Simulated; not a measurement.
We look at the formation energy of the neutral V_C in Al4C3 (R-3m). Reaction: Al4C3 (R-3m) → cell A + C (graphite).

Cell A: a supercell of 7 sites of Al4C3 (R-3m) with one empty C site amid 5 Al; spin state with PBE: run without spin, k-point mesh 10×10×10.
```
Al2C
1.0
    8.51985     0.00154     0.00091
    7.86931     3.26524     0.00091
    7.86931     1.56856     2.86382
Al C
4 2
Cartesian
 21.29220   4.24409   2.51524
  3.07267   0.61246   0.36297
 17.27279   3.44291   2.04043
  7.15377   1.42593   0.84507
  5.13150   1.02284   0.60618
 -0.14867  -0.02963  -0.01756
```

Reference: C (graphite, P6₃/mmc), 4 atoms in the cell, k-point mesh 18×18×6 on the run's own vectors. Conventional cell: a = 2.465 Å, b = 2.465 Å, c = 6.731 Å, α = 90.00°, β = 90.00°, γ = 120.00°.

Reference: Al4C3 (R-3m), 7 atoms in the cell, the relaxed perfect crystal repeated, atoms not moved again, k-point mesh 10×10×10 on the run's own vectors.

All numbers come from an electronic-structure code, plane waves with PAW, its PAW set soft_1, cutoff 500 eV. The structures are at rest with PBE+D3(BJ), within the held lattices; other levels are single points on them. Neutral cells; Fermi-Dirac smearing of at most 0.05 eV in the solids, energies taken to zero width. The lattices are those relaxed with PBE+D3(BJ), so at other levels the solids can be strained. A dispersion term (D3(BJ), or D4 for r2SCAN) was computed beside these levels and is taken off wherever the name lacks it. Space groups of crystals are read within 0.01 Å. Static lattices, no vibrational contributions. The structures are the rest points that the relaxations reached, not proven lowest. No correction for cell size. The cell is small for its defects, so this is an ordered compound on the host's lattice rather than an isolated defect. The value holds for the reservoirs listed; other chemical potentials shift it.

Question: Give the value at the level r2SCAN.

Answer: 2.24 eV, for Al4C3 (R-3m) → cell A + C (graphite).
